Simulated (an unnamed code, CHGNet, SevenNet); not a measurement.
MoSi2 (P6₂22, No. 180; start mp-8938; another space group than a measured phase of this formula): equilibrium volume per atom by level of theory

No measured value is used here.

| level (code) | value (Å³/atom) |
|---|---|
| CHGNet 0.3.0 (CHGNet) | 13.59 |
| CHGNet-r²SCAN (CHGNet) | 13.27 |
| SevenNet-0 (SevenNet) | ___ |
| LDA (unnamed code) | 13.01 |
| PBE (unnamed code) | 13.53 |
| PBEsol (unnamed code) | ___ |
| PBE-D3(BJ) (unnamed code) | 13.09 |
| PBE-D4 (unnamed code) | 13.15 |

**Question.** Some entries are withheld; supply them.

**Answer.** 
- SevenNet-0 (SevenNet), value (Å³/atom): 13.56
- PBEsol (unnamed code), value (Å³/atom): 13.22

CHGNet 0.3.0, CHGNet-r²SCAN, SevenNet-0, LDA, PBE, PBEsol, PBE-D3(BJ), PBE-D4: the relaxation could not lower the start's symmetry, so the cell can be a saddle point above a distorted one. The unnamed code's density-functional and Hartree–Fock values are scalar-relativistic unless marked +SOC, with PAW data made under PBE.

Machine-learned potentials (CHGNet 0.3.0, CHGNet-r²SCAN, SevenNet-0) are trained on DFT data, which may include these solids.

A start named mp-… is a Materials Project structure, which can be a computed phase never made.
